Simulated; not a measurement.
```yaml
crystal:
  lattice:
    - [4.21475, 0.00000, 0.00000]
    - [0.00000, 4.21475, 0.00000]
    - [0.00000, 0.00000, 64.20377]
  atoms:
    - { symbol: Ga, position: [0.00000, 0.00000, 0.00018] }
    - { symbol: Sb, position: [0.50000, 0.00000, 0.02523] }
    - { symbol: Ga, position: [0.50000, 0.50000, 0.05014] }
    - { symbol: Sb, position: [0.00000, 0.50000, 0.07517] }
    - { symbol: Ga, position: [0.00000, 0.00000, 0.10013] }
    - { symbol: Sb, position: [0.50000, 0.00000, 0.12514] }
    - { symbol: Ga, position: [0.50000, 0.50000, 0.15012] }
    - { symbol: Sb, position: [0.00000, 0.50000, 0.17513] }
    - { symbol: Ga, position: [0.00000, 0.00000, 0.20011] }
    - { symbol: Sb, position: [0.50000, 0.00000, 0.22511] }
    - { symbol: Ga, position: [0.50000, 0.50000, 0.25010] }
    - { symbol: Sb, position: [0.00000, 0.50000, 0.27509] }
    - { symbol: Ga, position: [0.00000, 0.00000, 0.30008] }
    - { symbol: Sb, position: [0.50000, 0.00000, 0.32508] }
    - { symbol: Ga, position: [0.50000, 0.50000, 0.35006] }
    - { symbol: Sb, position: [0.00000, 0.50000, 0.37506] }
    - { symbol: Ga, position: [0.00000, 0.00000, 0.40005] }
    - { symbol: Sb, position: [0.50000, 0.00000, 0.42504] }
    - { symbol: Ga, position: [0.50000, 0.50000, 0.45003] }
    - { symbol: Sb, position: [0.00000, 0.50000, 0.47502] }
    - { symbol: Ga, position: [0.00000, 0.00000, 0.50001] }
    - { symbol: Sb, position: [0.50000, 0.00000, 0.52499] }
    - { symbol: Ga, position: [0.50000, 0.50000, 0.54998] }
    - { symbol: Sb, position: [0.00000, 0.50000, 0.57497] }
    - { symbol: Ga, position: [0.00000, 0.00000, 0.59996] }
    - { symbol: Sb, position: [0.50000, 0.00000, 0.62494] }
    - { symbol: Ga, position: [0.50000, 0.50000, 0.64994] }
    - { symbol: Sb, position: [0.00000, 0.50000, 0.67492] }
    - { symbol: Ga, position: [0.00000, 0.00000, 0.69992] }
    - { symbol: Sb, position: [0.50000, 0.00000, 0.72490] }
    - { symbol: Ga, position: [0.50000, 0.50000, 0.74990] }
    - { symbol: Sb, position: [0.00000, 0.50000, 0.77488] }
    - { symbol: Ga, position: [0.00000, 0.00000, 0.79989] }
    - { symbol: Sb, position: [0.50000, 0.00000, 0.82487] }
    - { symbol: Ga, position: [0.50000, 0.50000, 0.84988] }
    - { symbol: Sb, position: [0.00000, 0.50000, 0.87486] }
    - { symbol: Ga, position: [0.00000, 0.00000, 0.89991] }
    - { symbol: Sb, position: [0.50000, 0.00000, 0.92467] }
    - { symbol: In, position: [0.50000, 0.50000, 0.95338] }
    - { symbol: As, position: [0.00000, 0.50000, 0.97855] }
```

Method: PBE (plane waves to 420 eV, PAW). Scalar-relativistic, without spin–orbit coupling; with elements this heavy it can move edges by tenths of an eV. Its k-point mesh 7×7×1, Fermi–Dirac width 0.01 eV.

Q: This cell holds two materials in layers. Name them, and give its gap.

A: A (001) superlattice of 19 double layers of GaSb and 1 of InAs (both in the zinc blende type), in-plane lattice that of InP; the cell holds Ga19Sb19In1As1; its two interfaces are unlike, and offsets are their mean.
| Quantity | Value |
|---|---|
| strain of bulk GaSb held on this lattice, in plane and along the normal | -4.09 %, then +3.34 % |
| strain of bulk InAs held on this lattice, in plane and along the normal | -3.66 %, then +3.74 % |
| PBE gap of the superlattice over the mesh and listed points off it | under 0.05 eV, a closing that PBE's small gaps can cause |
